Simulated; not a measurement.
Start of a relaxation of (CdO)7/(ZnS)13 wurtzite (0001) superlattice on CdO (CdO and ZnS held in this type, which need not be the stable form):

```xyz
40
Lattice="3.6700 0.0000 0.0000 -1.8350 3.1783 0.0000 0.0000 0.0000 62.3942" Properties=species:S:1:pos:R:3 pbc="T T T"
Cd     0.0000     2.1189     0.0000
O      0.0000     2.1189     2.1795
Cd     1.8350     1.0594     2.8982
O      1.8350     1.0594     5.0777
Cd     0.0000     2.1189     5.7965
O      0.0000     2.1189     7.9760
Cd     1.8350     1.0594     8.6948
O      1.8350     1.0594    10.8742
Cd     0.0000     2.1189    11.5930
O      0.0000     2.1189    13.7725
Cd     1.8350     1.0594    14.4913
O      1.8350     1.0594    16.6707
Cd     0.0000     2.1189    17.3895
O      0.0000     2.1189    19.5690
Zn     1.8350     1.0594    20.3300
S      1.8350     1.0594    22.7657
Zn     0.0000     2.1189    23.5690
S      0.0000     2.1189    26.0047
Zn     1.8350     1.0594    26.8079
S      1.8350     1.0594    29.2436
Zn     0.0000     2.1189    30.0469
S      0.0000     2.1189    32.4826
Zn     1.8350     1.0594    33.2858
S      1.8350     1.0594    35.7215
Zn     0.0000     2.1189    36.5248
S      0.0000     2.1189    38.9605
Zn     1.8350     1.0594    39.7637
S      1.8350     1.0594    42.1994
Zn     0.0000     2.1189    43.0027
S      0.0000     2.1189    45.4384
Zn     1.8350     1.0594    46.2416
S      1.8350     1.0594    48.6773
Zn     0.0000     2.1189    49.4806
S      0.0000     2.1189    51.9163
Zn     1.8350     1.0594    52.7195
S      1.8350     1.0594    55.1552
Zn     0.0000     2.1189    55.9585
S      0.0000     2.1189    58.3942
Zn     1.8350     1.0594    59.1975
S      1.8350     1.0594    61.6331
```

Level of theory: PBE (plane waves to 420 eV, PAW). No spin–orbit coupling. Its k-point mesh 12×12×1, Fermi–Dirac width 0.01 eV.

Held fixed: cell quantities a, b, angles; free forces relaxed under 0.02 eV/Å.

Task: What does it relax into, and how much energy is released?

Result: The energy falls by 1.412 eV, and the end has space group P3m1, which the start had and the run cannot lower.

```xyz
40
Lattice="3.6700 0.0000 0.0000 -1.8350 3.1783 0.0000 0.0000 0.0000 62.6656" Properties=species:S:1:pos:R:3 pbc="T T T"
Cd     0.0000     2.1188     0.2355
O      0.0000     2.1188     2.4164
Cd     1.8350     1.0594     3.1586
O      1.8350     1.0594     5.3601
Cd     0.0000     2.1188     6.0747
O      0.0000     2.1188     8.2886
Cd     1.8350     1.0594     8.9836
O      1.8350     1.0594    11.2061
Cd     0.0000     2.1188    11.8880
O      0.0000     2.1188    14.1163
Cd     1.8350     1.0594    14.7892
O      1.8350     1.0594    17.0218
Cd     0.0000     2.1188    17.6896
O      0.0000     2.1188    19.9332
Zn     1.8350     1.0594    20.3965
S      1.8350     1.0594    22.7620
Zn     0.0000     2.1188    23.6448
S      0.0000     2.1188    25.9949
Zn     1.8350     1.0594    26.8935
S      1.8350     1.0594    29.2344
Zn     0.0000     2.1188    30.1360
S      0.0000     2.1188    32.4741
Zn     1.8350     1.0594    33.3766
S      1.8350     1.0594    35.7138
Zn     0.0000     2.1188    36.6164
S      0.0000     2.1188    38.9533
Zn     1.8350     1.0594    39.8559
S      1.8350     1.0594    42.1927
Zn     0.0000     2.1188    43.0953
S      0.0000     2.1188    45.4321
Zn     1.8350     1.0594    46.3346
S      1.8350     1.0594    48.6713
Zn     0.0000     2.1188    49.5738
S      0.0000     2.1188    51.9105
Zn     1.8350     1.0594    52.8131
S      1.8350     1.0594    55.1496
Zn     0.0000     2.1188    56.0534
S      0.0000     2.1188    58.3892
Zn     1.8350     1.0594    59.2933
S      1.8350     1.0594    61.6124
```
